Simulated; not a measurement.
**Ru (model structure, started from the fcc type, Fm-3m, No. 225, 1 atoms in the cell)**

All values below come from LDA (plane waves, PAW).

Numerical settings: plane-wave cutoff 520 eV, 24×24×24 k mesh, Fermi–Dirac smearing 0.05 eV, no spin polarisation, scalar-relativistic PAW data made under PBE.

Cell (relaxed at this level):

Space group Fm-3m (No. 225); a = b = c = 3.7462 Å, α = β = γ = 90.00°

```
atom  site  symmetry       x       y       z
----  ----  --------  ------  ------  ------
Ru      4a      m-3m  0.0000  0.0000  0.0000
```
(The calculation used a cell of 1 atom; values per cell refer to that cell.)

```yaml
band_gap: zero (no gap)
bulk modulus B0: 361 GPa
```

Note: the bulk modulus is −V dP/dV from two relaxed cells at ±2 % in volume; the relaxation could raise the start's symmetry but not lower it, so the cell can be a saddle point.

Spin–orbit coupling is not included.

A model structure was made by putting elements into a prototype or built by hand; it is no filed structure, need not be a known phase, and can be a saddle point held by its symmetry.

The program is a quantum-chemistry and plane-wave code.
